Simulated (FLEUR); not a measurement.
FLEUR run on HfC (Fm-3m, 2 atoms in the cell): self-consistent single point

Computed with PBE, all-electron FLAPW (FLEUR), scalar-relativistic valence.

This input was run:

Input of the input generator:

```
HfC crystal
&input film=f /
-0.0000000000 4.4650222106 4.4650222106
4.4650222106 -0.0000000000 4.4650222106
4.4650222106 4.4650222106 -0.0000000000
1.0
1.0 1.0 1.0

2
72 0.0000000000 0.0000000000 0.0000000000
6 0.5000000000 0.5000000000 0.5000000000

&comp jspins=1 /
&kpt div1=12 div2=12 div3=12 gamma=t /
&end /
```

```xml
<?xml version="1.0" encoding="UTF-8" standalone="no"?>
<fleurInput fleurInputVersion="0.39">
   <comment>
      HfC crystal                                                                                         
   </comment>
   <calculationSetup>
      <cutoffs Kmax="4.0" Gmax="16.0" GmaxXC="16.0" numbands="0"/>
      <scfLoop itmax="60" minDistance="0.00001" maxIterBroyd="15" imix="Anderson" alpha="0.05" precondParam="0.0" spinf="2.0"/>
      <coreElectrons ctail="T" frcor="F" kcrel="0" coretail_lmax="0"/>
      <xcFunctional name="pbe" relativisticCorrections="F"/>
      <magnetism jspins="1"/>
      <soc l_soc="F" theta="0.0" phi="0.0" spav="F"/>
      <expertModes spex="0" secvar="F"/>
      <geometryOptimization l_f="T" forcealpha="1.0" forcemix="BFGS" epsdisp="0.00001" epsforce="0.00001"/>
      <ldaU l_linMix="F" mixParam="0.05" spinf="1.0"/>
   </calculationSetup>
   <cell>
      <bzIntegration valenceElectrons="30.0" mode="hist" fermiSmearingEnergy="0.00367493">
         <kPointListSelection listName="default-1"/>
         <!-- k-points included here -->
         <xi:include xmlns:xi="http://www.w3.org/2001/XInclude" href="kpts.xml"> </xi:include>
      </bzIntegration>
      <!-- symmetry operations included here -->
      <xi:include xmlns:xi="http://www.w3.org/2001/XInclude" href="sym.xml"> </xi:include>
      <bulkLattice scale="1.0">
         <bravaisMatrix>
            <row-1>    0.0000000000000000     4.4650222105999999     4.4650222105999999</row-1>
            <row-2>    4.4650222105999999     0.0000000000000000     4.4650222105999999</row-2>
            <row-3>    4.4650222105999999     4.4650222105999999     0.0000000000000000</row-3>
         </bravaisMatrix>
      </bulkLattice>
   </cell>
   <atomSpecies>
      <species name="Hafnium (Hf)" element="Hf" atomicNumber="72">
         <mtSphere radius="2.66" gridPoints="919" logIncrement="0.015"/>
         <atomicCutoffs lmax="10" lnonsphr="8"/>
         <electronConfig flipSpins="F">
            <coreConfig>(1s1/2) (2s1/2) (2p1/2) (2p3/2) (3s1/2) (3p1/2) (3p3/2) (4s1/2) (3d3/2) (3d5/2) (4p1/2) (4p3/2) (4d3/2) (4d5/2)</coreConfig>
            <valenceConfig>(5s1/2) (5p1/2) (5p3/2) (6s1/2) (4f5/2) (4f7/2) (5d3/2) (5d5/2)</valenceConfig>
            <stateOccupation state="(5d3/2)" spinUp="0.4" spinDown="0.4"/>
            <stateOccupation state="(5d5/2)" spinUp="0.6" spinDown="0.6"/>
         </electronConfig>
         <energyParameters s="6" p="6" d="5" f="5"/>
         <lo type="SCLO" l="0" n="5" eDeriv="0"/>
         <lo type="SCLO" l="1" n="5" eDeriv="0"/>
         <lo type="SCLO" l="3" n="4" eDeriv="0"/>
      </species>
      <species name="Carbon (C)" element="C" atomicNumber="6">
         <mtSphere radius="1.50" gridPoints="519" logIncrement="0.02"/>
         <atomicCutoffs lmax="6" lnonsphr="4"/>
         <electronConfig flipSpins="F">
            <coreConfig>(1s1/2)</coreConfig>
            <valenceConfig>(2s1/2) (2p1/2) (2p3/2)</valenceConfig>
            <stateOccupation state="(2p1/2)" spinUp="0.3333333333333" spinDown="0.3333333333333"/>
            <stateOccupation state="(2p3/2)" spinUp="0.6666666666667" spinDown="0.6666666666667"/>
         </electronConfig>
         <energyParameters s="2" p="2" d="3" f="4"/>
      </species>
   </atomSpecies>
   <atomGroups>
      <atomGroup species="Hafnium (Hf)">
         <relPos label="                   1">.0000000000 .0000000000 .0000000000</relPos>
         <force calculate="T" relaxXYZ="TTT"/>
      </atomGroup>
      <atomGroup species="Carbon (C)">
         <relPos label="                   2">1.000/2.000 1.000/2.000 1.000/2.000</relPos>
         <force calculate="T" relaxXYZ="TTT"/>
      </atomGroup>
   </atomGroups>
   <output dos="F" band="F" slice="F">
      <checks vchk="F" cdinf="F"/>
      <bandDOS minEnergy="-.5*Htr" maxEnergy="0.5*Htr" sigma="0.015" storeEVData="T"/>
      <vacuumDOS vacdos="F" integ="F" star="F" nstars="0" locx1="0.0" locy1="0.0" locx2="0.0" locy2="0.0" nstm="0" tworkf="0.0"/>
      <unfoldingBand unfoldBand="F" supercellX="1" supercellY="1" supercellZ="1"/>
      <plotting iplot="0" polar="F">
         <plot TwoD="T" vec1="  1.0  0.0  0.0" vec2="  0.0  1.0  0.0" vec3="  0.0  0.0  1.0" zero="  0.0  0.0  0.0" file="plot"/>
      </plotting>
      <chargeDensitySlicing numkpt="0" minEigenval="0.0" maxEigenval="0.0" nnne="0" pallst="F"/>
      <specialOutput eonly="F"/>
      <magneticCircularDichroism mcd="F" energyLo="-10.0" energyUp="0.0"/>
   </output>
  <!-- We include the file relax.xml here to enable relaxations (see documentation) -->
  <xi:include xmlns:xi="http://www.w3.org/2001/XInclude" href="relax.xml"> <xi:fallback/> </xi:include>
</fleurInput>
```

Output, abridged:

```
      Welcome to FLEUR        (www.flapw.de)
      MaX-Release 8.1          (www.max-centre.eu)

 ========== k-point set info ==========
 Selected k-point list: default-1
 k-point list type: mesh
 12 x 12 x 12
 Number of k points: 72

 ------------Calculation Setup---------------------------
           1           2           3           4           6           8           9          12          18          24          36          72
 Number of basis functions:          244
 Iteration:     1   Distance:      23.77653959 me/bohr^3
 Iteration:     2   Distance:      20.01330671 me/bohr^3
 Iteration:     3   Distance:       8.09856384 me/bohr^3
 Iteration:     4   Distance:       5.68892778 me/bohr^3
 Iteration:     5   Distance:       3.78554979 me/bohr^3
 Iteration:     6   Distance:       0.83009425 me/bohr^3
   [... 5 lines left out ...]
 Iteration:    12   Distance:       0.00420578 me/bohr^3
 Iteration:    13   Distance:       0.00066686 me/bohr^3
 Iteration:    14   Distance:       0.00005351 me/bohr^3
 Iteration:    15   Distance:       0.00001035 me/bohr^3
 Iteration:    16   Distance:       0.00000861 me/bohr^3

 Run finished successfully
 Stop message:
   Structural relaxation: Done

[file out, last iteration]
             iter=     17
          p o t e n t i a l   g e n e r a t o r
[...]
          integral of pseudo charge density inside the slab=        0.000000   0.000000
     coulomb potential in the interstitial region:
          density-coulomb potential integrals
          total density-coulomb potenti   -25758.0299119468
          density-effective potential integrals for spin  1
          total density-effective poten   -2.6170404943E+04
          charge density-energy density integrals
          total charge density-energy d   -3.1532834105E+02
 Updated energy parameters for spin:           1
  Atom    1 6s branch from -1.81 to  1.89 htr. ; e_l =  0.2967
  Atom    1 6p branch from -0.60 to  2.72 htr. ; e_l =  0.4293
  Atom    1 5d branch from -6.94 to  0.93 htr. ; e_l =  0.4483
  Atom    1 5f branch from  0.02 to  2.62 htr. ; e_l =  0.6840
  Atom    1 5s branch from-18.16 to -1.81 htr. ; e_l(l -1.8225
  Atom    1 5p branch from-13.26 to -0.60 htr. ; e_l(l -0.6894
  Atom    1 4f branch from -9.99 to  0.02 htr. ; e_l(l  0.0230
  Atom    2 2s branch from -9.30 to  1.98 htr. ; e_l = -0.0637
  Atom    2 2p branch from -9.99 to  1.86 htr. ; e_l =  0.1583
  Atom    2 3d branch from -9.99 to  5.69 htr. ; e_l =  0.3794
  Atom    2 4f branch from -9.99 to  9.51 htr. ; e_l =  0.5396
[...]
 fermi energy and band-weighting factors:
at   0.00000   0.00000   0.00000   k-weight:    0.000579
   24 eigenvalues :
   -1.823693   -0.663557   -0.663557   -0.663557   -0.013858    0.015373    0.015920    0.015920
    0.015920    0.018276    0.018276    0.018276    0.468170    0.468170    0.468170    0.480432
    0.480432    0.480432    0.549135    0.549135    0.658792    0.829333    1.324147    1.324147
   [... 2 blocks of this kind left out ...]

[...]
FERMIE:
          first approx. to ef    (T=0)  :   0.433270 htr   (energy of the highest occ. eigenvalue)
          number of occ. states  (T=0)  :       1078
          first approx. to seigv (T=0)  :  -5.287880 htr
          sum of weights of occ. states :  15.008102
          sum of semicore charge        :   0.000000 e
FERHIS:  Fermi-Energy by histogram:
          bandgap                     :   0.000164 htr
          charge neutrality (T=0)     :   0.016204    (zero if the highest occ. eigenvalue is "entirely" occupied)
     EF_NEWTON:  Adjust Fermi-Energy by Newton-Method.
               Number of iterations needed  :   4
               The error in the weight is   :  0.88540E-14
               The error in ef is           : -0.23827E-14 htr
     -->  new fermi energy            :   0.430773 htr
          valence charge              :  30.000000 e
          actual charge blw ef-8kt    :  29.708333 e
          actual charge blw ef+8kt    :  30.000000 e
          number of occ. states       :      1092
          sum of the valence weights  :   15.000000
          entropy         :   0.092793 *kb htr/K =   0.00000 htr/K
          sum of val. single particle energies:        -5.2947412538 htr
 Direct bandgap for spin            1 :    1.1594297097504092E-002  Htr
 at k-point            2  with k-vector    0.0000000000000000        0.0000000000000000        8.3333333333333329E-002
          valence density: spin= 1
[...]
     l-like charge
     atom     s        p        d        f        total
 -->  1    2.29586  6.28162  1.56040 14.05332   24.21422
 -->  2    0.85918  1.48168  0.00719  0.00061    2.34876
          total charge for spin  1=   30.000000
          interst. charge =       3.437020
          mt charge=             24.214221    2.348759
          total charge  =   30.000000
          z= 72.     r(1)=  0.278386E-05     dx= 0.015000     m.t.index= 919
               n    l     j    energy       weight
               1.   0.   0.5-2395.4846      2.0000
               2.   0.   0.5 -408.8839      2.0000
               2.   1.   0.5 -390.4482      2.0000
   [... 11 lines left out ...]
          atom type    1  (spin 1)
          kinetic energy=  0.163495717599E+05     sum of the eigenvalues= -0.921810385435E+04
          0.00000099  electrons lost from core.
          z=  6.     r(1)=  0.475117E-04     dx= 0.020000     m.t.index= 519
               n    l     j    energy       weight
               1.   0.   0.5   -9.3043      2.0000
          atom type    2  (spin 1)
          kinetic energy=  0.319266800160E+02     sum of the eigenvalues= -0.186086540365E+02
          0.00004947  electrons lost from core.
          total charge for spin  1=   78.000000
          interst. charge =       3.437070
          mt charge=             70.214220    4.348710
          total charge  =   78.000000
          zc=    78.000000     qfix=    1.000000
     t o t a l  e n e r g y
          sum of eigenvalues =             -9242.0072496434
          density-coulomb potential int   -25758.0299119468
          density-effective potential i   -26170.4049428279
          charge density-ex.-corr.energ     -315.3283410492
          el.-nucl. inter. diff. m.t.      18785.9263627013
          Madelung term for atom type:       -37.9985261986
          el.-nucl. inter. diff. m.t.         42.0616224365
          Madelung term for atom type:        -4.0712031774
 ---->    total energy=                   -15136.0033183519 htr
 ---->    (input%tkb*entropy) TS=              0.0003410077 htr
 ---->    free energy=                    -15136.0036593596 htr
      extrapolation for T->0
 ---->    total electron energy=          -15136.0034888558 htr
 ***** TOTAL FORCES ON ATOMS *****
 TOTAL FORCE FOR ATOM TYPE=  1  X=  0.000   Y=  0.000   Z=  0.000
                       FX_TOT= 0.000000 FY_TOT= 0.000000 FZ_TOT= 0.000000
 TOTAL FORCE FOR ATOM TYPE=  2  X=  4.465   Y=  4.465   Z=  4.465
                       FX_TOT= 0.000000 FY_TOT= 0.000000 FZ_TOT= 0.000000
 Structural relaxation: Done
```

The run converged in 16 iterations. FLEUR gives forces in its relaxation mode, with a further iteration, so its stop message speaks of a relaxation.

The starting cell comes from a database of computed structures (which also holds hypothetical and non-ambient phases and stackings), without a prior relaxation at this level. Its lattice was rescaled by a random factor within 2.5 % of one. Spin-orbit coupling is off. Values depend on the basis (sphere radii, cutoffs, local orbitals), which need not be converged. The log's line on a gap gives a spacing of levels on this mesh, which the program prints for metals too.

Cost on one core of a shared machine: roughly 70 s.
